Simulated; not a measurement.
The parent structure is LiF in the rock salt structure (space group Fm-3m, No. 225; a = 4.008 Å).

The values are results of DFT with PBEsol, PAW potentials and a 420 eV plane-wave cutoff, scalar-relativistic without spin-orbit coupling, not measurements.

Base values:

| Property | Result |
|---|---|
| Valley order | Γ 9.05 eV; L along ⟨111⟩ 10.67 eV |

Now apply this change: an isotropic linear strain of −1.00 %, atoms relaxed at fixed cell.

Task: How does this affect the valley order?

Result: The valley order (the lowest conduction-band minima on the path, energy above the VBM, named in the base's zone) changes from Γ 9.05 eV; L along ⟨111⟩ 10.67 eV to Γ 9.32 eV; L along ⟨111⟩ 10.82 eV.

Task: Predict the new energy relative to the base.

Result: The energy grows by 1.7 meV/atom.

Task: What does the calculation give for the mean gap deformation potential ΔEg/Δln V after the change?

Result: The mean gap deformation potential ΔEg/Δln V is -9.1 eV.

Whether these cells are dynamically stable was not tested.
